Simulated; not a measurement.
Starting structure for a constructed model of the (111) surface of fcc Ag, a layer of Ga in place of the second plane (bottom of the slab: a bare face, its two planes held).

```
CELL_PARAMETERS angstrom
      2.93338     0.00000     0.00000
     -1.46669     2.54038     0.00000
      0.00000     0.00000    28.00000
ATOMIC_POSITIONS crystal
  Ag 0.33333 0.66667 0.29108
  Ag 0.66667 0.33333 0.37662
  Ag 0.00000 0.00000 0.46216
  Ag 0.33333 0.66667 0.54770
  Ga 0.66667 0.33333 0.62831
  Ag 0.00000 0.00000 0.70892
```

Computed with PBE (plane waves to 420 eV, PAW).

Model: 6-atom slab, 11.7 Å thick at the start with caps and adatoms (thin: gaps and levels are the slab's own), 15x15x1 mesh, Fermi-Dirac 0.1 eV, dipole correction, 2 atoms held, the rest relaxed; symmetry of the start imposed; no spin, no spin-orbit, no U. Held atoms (counted from 1): 1, 2.

Which atoms move most when this structure relaxes, how far, and what energy is gained?

the energy falls by 0.012 eV. In PBE it is, or lies within 0.01 eV a 1x1 cell of, the lowest of the 2 structures of its composition computed so far; larger cells were not tried. Moves over a fifth of the largest (Å, atoms counted from 1):

```json
[
 {"atom": "Ag6", "Δx": "0.00", "Δy": "0.00", "Δz": "0.16"},
 {"atom": "Ga5", "Δx": "0.00", "Δy": "0.00", "Δz": "0.08"}
]
```

Path of the relaxation:

| step | E − E_final (eV) | largest force component (eV/Å) |
|---|---|---|
| 1 | 0.012 | 0.147 |
| 2 | 0.001 | 0.058 |
| 3 | 0.000 | 0.009 |
